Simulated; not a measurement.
System: interstitial H in MgF2 (Pnnm) (charge state +1). These are PBE, PAW (plane waves to 420 eV) values and carry that method's errors.

Settings: 72 host sites, the relaxed PBE lattice, the Γ point alone, smearing 0.01 eV, spin-restricted, no image-charge correction. Static, classical nuclei. The charge state is imposed; whether it is stable for some Fermi level was not computed. Sites that were not tried may lie lower.

Barriers: single points on a 2×2×2 k-point mesh shifted by half a step at the bands' geometries.

Relaxed starting cell (atoms counted from 1):

```
Mg24F48H
1.0
    9.39184     0.00000     0.00000
    0.00000     9.40091     0.00000
    0.00000     0.00000     9.27870
Mg F H
24 48 1
Direct
  0.24137   0.24494   0.15809
  0.24138   0.24496   0.50683
  0.25007   0.25177   0.83246
  0.25850   0.75430   0.15830
  0.25850   0.75430   0.50662
  0.25004   0.74774   0.83246
  0.74767   0.24487   0.16442
  0.74767   0.24486   0.50051
  0.75116   0.24986   0.83247
  0.75244   0.75469   0.16438
  0.75244   0.75469   0.50055
  0.74884   0.74957   0.83246
  0.99950   0.99707   0.99782
  0.00129   0.00014   0.33246
  0.99950   0.99707   0.66711
  0.99820   0.50049   0.99848
  0.98300   0.49007   0.33247
  0.99820   0.50048   0.66645
  0.50052   0.00234   0.99786
  0.49876   0.99936   0.33247
  0.50052   0.00234   0.66707
  0.50187   0.49899   0.99850
  0.51733   0.50968   0.33247
  0.50187   0.49899   0.66643
  0.40108   0.10406   0.16858
  0.40109   0.10407   0.49635
  0.40408   0.10353   0.83247
  0.41193   0.60550   0.16608
  0.41193   0.60551   0.49885
  0.40409   0.59880   0.83247
  0.90642   0.09898   0.16558
  0.90642   0.09899   0.49935
  0.90272   0.09833   0.83246
  0.90751   0.60271   0.16863
  0.90751   0.60271   0.49630
  0.90446   0.60096   0.83246
  0.08824   0.39397   0.16606
  0.08824   0.39397   0.49888
  0.09599   0.40063   0.83247
  0.09894   0.89547   0.16856
  0.09894   0.89547   0.49637
  0.09593   0.89590   0.83246
  0.59260   0.39683   0.16871
  0.59259   0.39682   0.49622
  0.59554   0.39846   0.83246
  0.59369   0.90055   0.16559
  0.59369   0.90055   0.49933
  0.59724   0.90108   0.83246
  0.15218   0.14657   0.99513
  0.15769   0.15340   0.33246
  0.15218   0.14658   0.66979
  0.15688   0.64800   0.00230
  0.18160   0.60472   0.33247
  0.15688   0.64800   0.66263
  0.65285   0.14993   0.99865
  0.65196   0.14661   0.33246
  0.65284   0.14993   0.66628
  0.65586   0.64883   0.00064
  0.66287   0.65403   0.33246
  0.65586   0.64883   0.66429
  0.34319   0.35141   0.00237
  0.31834   0.39520   0.33247
  0.34319   0.35142   0.66256
  0.34781   0.85284   0.99530
  0.34244   0.84616   0.33246
  0.34781   0.85283   0.66962
  0.84421   0.35063   0.00062
  0.83736   0.34560   0.33246
  0.84421   0.35063   0.66431
  0.84714   0.84958   0.99859
  0.84813   0.85295   0.33246
  0.84714   0.84958   0.66633
  0.25028   0.49937   0.33247
```
Cell charge +1.

End state 1 differs by these moves (Å; atoms that move under 0.08 Å are left out):

```json
[
 {"atom": "1", "element": "Mg", "Δx": "0.07", "Δy": "0.02", "Δz": "0.06"},
 {"atom": "2", "element": "Mg", "Δx": "0.07", "Δy": "0.01", "Δz": "-0.07"},
 {"atom": "5", "element": "Mg", "Δx": "-0.08", "Δy": "0.26", "Δz": "0.06"},
 {"atom": "23", "element": "Mg", "Δx": "-0.06", "Δy": "-0.18", "Δz": "-0.08"},
 {"atom": "26", "element": "F", "Δx": "-0.01", "Δy": "-0.10", "Δz": "0.03"},
 {"atom": "28", "element": "F", "Δx": "-0.08", "Δy": "-0.07", "Δz": "0.01"},
 {"atom": "29", "element": "F", "Δx": "-0.35", "Δy": "-0.15", "Δz": "-0.21"},
 {"atom": "37", "element": "F", "Δx": "0.08", "Δy": "0.06", "Δz": "0.02"},
 {"atom": "38", "element": "F", "Δx": "0.09", "Δy": "0.06", "Δz": "-0.01"},
 {"atom": "41", "element": "F", "Δx": "-0.07", "Δy": "0.11", "Δz": "0.02"},
 {"atom": "43", "element": "F", "Δx": "0.07", "Δy": "0.01", "Δz": "-0.09"},
 {"atom": "53", "element": "F", "Δx": "-0.08", "Δy": "0.22", "Δz": "0.11"},
 {"atom": "54", "element": "F", "Δx": "-0.02", "Δy": "0.09", "Δz": "-0.02"},
 {"atom": "59", "element": "F", "Δx": "-0.11", "Δy": "-0.05", "Δz": "0.00"},
 {"atom": "60", "element": "F", "Δx": "-0.10", "Δy": "0.01", "Δz": "-0.02"},
 {"atom": "62", "element": "F", "Δx": "0.29", "Δy": "-0.46", "Δz": "-0.01"},
 {"atom": "73", "element": "H", "Δx": "0.16", "Δy": "0.78", "Δz": "0.64"}
]
```

**Question.** What is the computed forward and backward barriers to end state 1 (PBE, PAW)?

**Answer.** forward 0.22 eV, backward 0.052 eV; at the saddle point atom 73 has neighbours F at 0.99, F at 1.71, F at 2.07 Å. The saddle point's order was not checked.
